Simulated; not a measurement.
Consider InAgTe$_{2}$ in the chalcopyrite structure (space group I-42d, No. 122).

```
InAgTe2
1.0
   -3.28433     3.28433     6.49971
    3.28433    -3.28433     6.49971
    3.28433     3.28433    -6.49971
In Te Ag
2 4 2
Cartesian
  0.00000   0.00000   6.49971
  3.28433   0.00000   3.24985
  1.60547   1.64216   1.62493
 -1.64216   1.67886   4.87478
  1.67886   1.64216   8.12463
  4.92649   1.60547  -1.62493
  0.00000   0.00000   0.00000
  0.00000   3.28433   3.24985
```

Cartesian axes are those of the cell as printed.

Level of theory: PBE (PAW; 420 eV plane waves; spin-orbit coupling left out).

Base values:

The pressure comes out as 0.0 GPa and the shortest interatomic distance is 2.813 Å.

Perturbation: uniaxial strain ε_xx = +0.75 %, all other strain components held at zero, atoms relaxed at fixed cell.

How does this affect the pressure, shortest interatomic distance and energy relative to the base?

The pressure (mean of the normal stresses, compression positive) goes from zero to -0.3 GPa; the shortest interatomic distance increases by 0.008 Å, from 2.813 Å to 2.821 Å; the energy stays essentially unchanged.

Whether these cells are dynamically stable was not tested. All final runs are without spin polarisation. Gaps under 0.05 eV, about the width of the smearing, are given as zero.
